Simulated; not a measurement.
The parent structure is ScCuO2 (space group P6_3/mmc, No. 194; a = 3.203 Å, c = 11.284 Å). Axes: x lies along a and z along c of the hexagonal cell.

Structures relaxed with the program, PBEsol, PAW, cutoff 420 eV, scalar-relativistic without spin-orbit coupling.

Base:

Simulated powder pattern, Mo Kα, λ = 0.71073 Å (kinematic, ideal powder, no thermal factors, no anomalous dispersion; the 8 strongest lines at most, above 2 %, up to 2θ = 40°):

```json
[
 {"2θ (°)": "14.47", "I/Imax (%)": "28", "hkl": "(004)"},
 {"2θ (°)": "15.16", "I/Imax (%)": "100", "hkl": "(101)"},
 {"2θ (°)": "16.42", "I/Imax (%)": "74", "hkl": "(102)"},
 {"2θ (°)": "23.42", "I/Imax (%)": "24", "hkl": "(105)"},
 {"2θ (°)": "25.64", "I/Imax (%)": "38", "hkl": "(110)"},
 {"2θ (°)": "26.39", "I/Imax (%)": "29", "hkl": "(106)"},
 {"2θ (°)": "29.54", "I/Imax (%)": "14", "hkl": "(107)"},
 {"2θ (°)": "29.57", "I/Imax (%)": "22", "hkl": "(114)"}
]
```

After one change:

Simulated powder pattern, Mo Kα, λ = 0.71073 Å (kinematic, ideal powder, no thermal factors, no anomalous dispersion; the 8 strongest lines at most, above 2 %, up to 2θ = 40°):

```tsv
2θ (°)	I/Imax (%)
14.69	28
15.18	100
16.46	73
23.64	24
25.64	38
26.67	28
29.68	22
29.89	13
```

### Question
Which change produced these results?
A) uniaxial strain ε_zz = −3.00 %
B) uniaxial strain ε_zz = −1.50 %
C) uniaxial strain ε_zz = −0.75 %
D) uniaxial strain ε_zz = −2.25 %

### Answer
B, uniaxial strain ε_zz = −1.50 %. Its volume per atom is 12.34 Å³ against 12.53 Å³, and its space group is P6_3/mmc (No. 194).

Whether these cells are dynamically stable was not tested. No Hubbard U is applied. The final runs are not spin-polarised.
